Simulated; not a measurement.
We consider antifluorite K2O, described by r²SCAN-D4 (PAW).

Settings: plane-wave cutoff 560 eV, 10×10×10 k mesh, Fermi–Dirac smearing 0.01 eV, scalar-relativistic PAW data made under PBE.

Properties against volume:

```tsv
V (Å³/atom)	P (GPa)	direct gap at Γ (eV)	smallest gap on the k mesh (eV)
20.028	2.35	3.127	2.502
20.454	1.48	3.015	2.424
20.880	0.70	2.908	2.351
21.306	0.00	2.806	2.280
21.732	-0.63	2.708	2.211
22.159	-1.19	2.616	2.146
22.585	-1.69	2.527	2.083
```

The fundamental gap (2.28 eV at the equilibrium volume, with added k points) lies elsewhere than Γ–Γ.

The program is a first-principles code.
